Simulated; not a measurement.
A set of cells, compared by their band gap.

Cell A: Si (diamond, Fd-3m), 2 atoms in the cell, k-point mesh 10×10×10 on the run's own vectors.
```yaml
crystal:
  lattice:
    - [0.00000, 2.73499, 2.73499]
    - [2.73499, 0.00000, 2.73499]
    - [2.73499, 2.73499, 0.00000]
  atoms:
    - { symbol: Si, position: [0.75000, 0.75000, 0.75000] }
    - { symbol: Si, position: [0.50000, 0.50000, 0.50000] }
```

Cell B: B (R-3m), 12 atoms in the cell, k-point mesh 8×8×8 on the run's own vectors.
```yaml
crystal:
  lattice:
    - [-2.44932, 4.24234, 0.00000]
    - [-4.89863, 0.00000, 0.00000]
    - [-2.44932, 1.41411, 4.18209]
  atoms:
    - { symbol: B, position: [0.65407, 0.01028, 0.32537] }
    - { symbol: B, position: [0.34593, 0.98972, 0.67463] }
    - { symbol: B, position: [0.01028, 0.01028, 0.32537] }
    - { symbol: B, position: [0.98972, 0.98972, 0.67463] }
    - { symbol: B, position: [0.01028, 0.65407, 0.32537] }
    - { symbol: B, position: [0.98972, 0.34593, 0.67463] }
    - { symbol: B, position: [0.63062, 0.22103, 0.92732] }
    - { symbol: B, position: [0.36938, 0.77897, 0.07268] }
    - { symbol: B, position: [0.22103, 0.22103, 0.92732] }
    - { symbol: B, position: [0.77897, 0.77897, 0.07268] }
    - { symbol: B, position: [0.22103, 0.63062, 0.92732] }
    - { symbol: B, position: [0.77897, 0.36938, 0.07268] }
```

Cell C: C (diamond, Fd-3m), 2 atoms in the cell, k-point mesh 16×16×16 on the run's own vectors.
```
C
1.0
    0.00000     1.78579     1.78579
    1.78579     0.00000     1.78579
    1.78579     1.78579     0.00000
C
2
Direct
  0.25000   0.25000   0.25000
  0.00000   0.00000   0.00000
```

Computed with an electronic-structure code (plane waves, PAW), the program's default PAW set, cutoff 500 eV. The structures are at rest with PBE; other levels are single points on them. Neutral cells; Fermi-Dirac smearing of at most 0.05 eV in the solids, energies taken to zero width. The lattices are those relaxed with PBE, so at other levels the solids can be strained. No structure search was made; lower ones may exist. A dispersion term ran beside these levels; it doesn't touch the electrons. Gaps are highest filled to lowest empty Kohn-Sham level on the run's k-point mesh, states of defects and surfaces included; edges off the mesh make the true gap smaller, and under 0.08 eV counts as none; a gap is called direct where the least direct separation is within 0.02 eV of it.

Problem. Predict the band gap (eV) of each cell with r2SCAN.

Solution. 
```csv
cell,r2SCAN
A,0.80 (indirect)
B,1.56 (indirect)
C,4.34 (indirect)
```

With r2SCAN the value is lowest for A and highest for C.

The program is a code for electronic structure.
